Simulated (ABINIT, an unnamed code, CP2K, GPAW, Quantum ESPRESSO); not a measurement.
**SrFe2As2 (I4/mmm, 5 atoms in the cell) computed with different codes at matched settings**

Self-consistent single point.

```xyz
5
Lattice="-1.9620 1.9620 5.8356 1.9620 -1.9620 5.8356 1.9620 1.9620 -5.8356" Properties=species:S:1:pos:R:3 pbc="T T T"
Sr     0.0000     0.0000     0.0000
Fe     1.9620     0.0000     2.9178
Fe     0.0000     1.9620     2.9178
As     0.0000     0.0000     7.5746
As     0.0000     0.0000     4.0966
```

All programs got the same cell, k-point mesh and kind of occupations (in the unnamed code's words: kpoints.mp_grid.grid = 6 6 6; scf.occupations.method = gaussian; scf.occupations.width = 0.2 eV); potentials, basis and cutoffs are each program's usual ones.

```
code                                                                                       model  pressure (GPa)  largest force (eV/Å)  k-points       cutoff
----------------  ------------------------------------------------------------------------------  --------------  --------------------  --------  -----------
Quantum ESPRESSO                              PBEsol, PSlibrary ultrasoft (PBE) pseudopotentials           -1.03                 0.331        30        55 Ry
CP2K                  PBEsol, GPW, DZVP-MOLOPT-SR-GTH basis, GTH-PBE potentials (GTH_POTENTIALS)            0.51                 0.578       112  grid 600 Ry
GPAW                                       PBEsol, GPAW PAW datasets PBEsol (made by gpaw-setup)           -0.75                 0.375        30       800 eV
unnamed                                                          PBEsol, PAW files made with PBE           -2.13                 0.164        30      default
ABINIT            PBEsol, norm-conserving pseudopotentials (PseudoDojo nc-sr-04 PBEsol standard)           -2.08                 0.178        30        45 Ha
```

The spread over the programs that give each value: pressure within 2.64 GPa; largest force within 0.414 eV/Å.

The starting cell comes from a database of computed structures (which also holds hypothetical and non-ambient phases and stackings), without a prior relaxation at this level. Spin polarisation is off in all the runs, so the values are for a non-magnetic state; the stripe antiferromagnetic order that SrFe2As2 has at low temperature cannot be reached.

Task: Why do the programs differ, and what cannot be compared?

Result: Differences of this kind can come from the potentials, where these differ, and from what each basis and cutoff leave unconverged. The valence holds different numbers of electrons (Quantum ESPRESSO 36, CP2K 52, GPAW 36, the unnamed code 72, ABINIT 72). The zero of total energies and Fermi levels follows the potentials and each program's conventions, so they are not compared here. CP2K uses small atom-centred bases, whose incompleteness enters pressures, forces and empty levels differently from a plane-wave cutoff. The unnamed code's pressure is given at a fixed set of plane waves, as the other plane-wave codes print theirs; with its correction for the finite basis it is -2.07 GPa. The programs reduce the same mesh by symmetry to different extents, which changes the work and not the result. In the pressure, CP2K (by 2.06) lies more than 1 GPa from the median of the plane-wave programs. The largest force is lowest in the unnamed code (0.164 eV/Å) and ABINIT (0.178 eV/Å), higher in Quantum ESPRESSO (0.331 eV/Å) and GPAW (0.375 eV/Å), and highest in CP2K (0.578 eV/Å).

Left out of this page: Elk and FLEUR (not drawn, or without a comparable value); SIESTA (unsound by tests on forces, stress, charge or solver warnings).

Keys are those of the unnamed code.
